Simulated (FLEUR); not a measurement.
**Convergence study of the basis cutoff for GaN (R3m, 2 atoms in the cell)**

```xyz
2
Lattice="0.0000 2.2487 2.2487 2.2487 0.0000 2.2487 2.2487 2.2487 0.0000" Properties=species:S:1:pos:R:3 pbc="T T T"
Ga     0.0289     0.0289     0.0289
N      1.1243     1.1243     1.1243
```

Method: PBE, all-electron FLAPW (FLEUR), scalar-relativistic valence.

Base settings: Kmax = 4.7 1/bohr; GmaxXC = 14.1 1/bohr; xcFunctional = pbe; jspins = 1; l_soc = F; mode = hist; fermiSmearingEnergy = 0.00073499 Htr; mesh (inpgen div1-3) = 4 4 4; inpgen gamma flag = true; Gmax = 14.1 1/bohr.

Moved along: Gmax, GmaxXC.

The second cell is the first with its lattice scaled by 0.98.

The mesh stays at the base's, so the ladder's end is converged at best in this setting alone.

Only quantities that move along the ladder and can be compared are tabulated; the gap is left out on so coarse a mesh.

These are the values that this program gave, and no reference: the default basis lacks the next d shell.

Core times come from one kind of shared machine, to one figure; runs under 30 s give none.

The starting cell has typed, rounded lattice constants, without a prior relaxation at this level. Its lattice was rescaled by up to half a per cent. One atom was moved a little off its site on purpose. Values depend on the basis (sphere radii, cutoffs, local orbitals), which need not be converged.

```csv
Kmax,free energy less the last step's (meV/atom),energy of the compressed cell less the first (meV/atom),core time / last (rough)
2.78 1/bohr,9279.29,-303.74,–
2.97 1/bohr,6672.70,53.88,–
3.15 1/bohr,4924.20,-254.41,–
3.32 1/bohr,3373.58,-57.18,–
3.49 1/bohr,2277.53,131.04,–
3.64 1/bohr,1735.53,-25.61,–
3.93 1/bohr,960.10,72.32,–
4.2 1/bohr,559.83,68.11,–
4.46 1/bohr,310.69,69.04,–
4.7 1/bohr,173.79,60.58,–
4.93 1/bohr,107.41,61.64,–
5.15 1/bohr,68.36,64.48,–
5.46 1/bohr,34.04,66.32,0.5
5.76 1/bohr,14.22,66.84,0.6
6.22 1/bohr,0.00,66.52,1
```

Coarsest Kmax that holds the energy of the compressed cell less the first within 1 meV/atom of the last step, with all finer ones: 5.46 1/bohr; the step before is off by 2.0 meV/atom.

Coarsest Kmax that holds the free energy within 5 meV/atom: not settled: the last two steps still differ by 14 meV/atom, over half the tolerance, so the ladder does not show it.
